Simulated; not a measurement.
A geometry from early in the relaxation of a constructed model of the (110) surface of bcc Ta, a layer of Sn in place of the second plane (bottom of the slab: a bare face, its two planes held).

```
CELL_PARAMETERS angstrom
      2.87436     0.00000     0.00000
     -0.95812     2.70998     0.00000
      0.00000     0.00000    27.50000
ATOMIC_POSITIONS crystal
  Ta 0.50000 0.50000 0.29341
  Ta 0.00000 0.00000 0.37875
  Ta 0.50000 0.50000 0.46409
  Ta 0.00000 0.00000 0.54943
  Sn 0.50000 0.50000 0.62801
  Ta 0.00000 0.00000 0.70659
```

Set-up: 6 atoms, 11.4 Å thick at the start; mesh 14x14x1; 0.1 eV smearing; dipole correction on; one frame; start symmetry kept, larger cells not searched; no spin, no spin-orbit, no U.

Which of the free atoms feel forces over three tenths of the largest in PBE, and what are they? Held atoms (counted from 1): 1, 2.



| atom | Fx (eV/Å) | Fy | Fz |
|---|---|---|---|
| Ta4 | 0.00 | 0.00 | -1.86 |
| Ta6 | 0.00 | 0.00 | 1.62 |
